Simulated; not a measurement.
Consider the energy of the reaction as written. Reaction: 4 C (graphite) + F2 (gas) → cell A. Negative: the products are lower in energy.

Cell A: a slab of composition C4F2, 6 atoms, hexagonal cell of 2.56 Å (5.7 Å²), symmetry P-3m1 within 0.02 Å, 5.3 Å thick under 16 Å of vacuum, in-plane vectors held at the given values, so it may be strained; planes from bottom to top: F | C × 4 | F; a model cell; spin state with PBE: run without spin, k-point mesh 13×13×1.
```
CELL_PARAMETERS angstrom
      2.56000     0.00000     0.00000
     -1.28000     2.21703     0.00000
      0.00000     0.00000    21.32000
ATOMIC_POSITIONS crystal
  F  0.00000 0.00000 0.37589
  C  0.00000 0.00000 0.44006
  C  0.33333 0.66667 0.46370
  C  0.33333 0.66667 0.53630
  C  0.66667 0.33333 0.55994
  F  0.66667 0.33333 0.62411
```

Reference: C (graphite, P6₃/mmc), 4 atoms in the cell, k-point mesh 18×18×6 on the run's own vectors. Conventional cell: a = b = 2.465 Å, c = 6.742 Å, α = β = 90.00°, γ = 120.00°.

Reference: an isolated F2 molecule (singlet) in a box of 11 × 11 × 13 Å.

All numbers come from an electronic-structure code, plane waves with PAW, the program's default PAW set, cutoff 420 eV, 500 eV for r2SCAN. The structures are at rest with PBE+D3(BJ), within the held lattices; other levels are single points on them. HSE06 runs on coarser k-point meshes, mended by the PBE difference between the two meshes. Some cells are metallic or hold partly filled levels, where a hybrid on a coarse mesh is less sure. Neutral cells; Fermi-Dirac smearing of at most 0.05 eV in the solids, energies taken to zero width. The lattices are those relaxed with PBE+D3(BJ) or held as stated, so at other levels the solids can be strained, which adds to the spread. A dispersion term (D3(BJ), or D4 for r2SCAN) was computed beside these levels and is taken off wherever the name lacks it. No zero-point or thermal terms. The structures are the rest points that the relaxations reached, not proven lowest. No correction for cell size. Cell A has symmetry P-3m1 within 0.02 Å and got no random move, so less symmetric positions, which may lie lower, weren't tried.

What value does r2SCAN+D4 give?

-3.50 eV, for 4 C (graphite) + F2 (gas) → cell A.

List the value at the remaining levels and say how far they part.


```
Level       value (eV)  less r2SCAN+D4
----------  ----------  --------------
PBE              -3.07            0.43
PBE+D3(BJ)       -3.09            0.41
r2SCAN           -3.51           -0.01
HSE06            -3.58           -0.08
```

The levels shown span 0.51 eV, from HSE06 (-3.58) to PBE (-3.07).
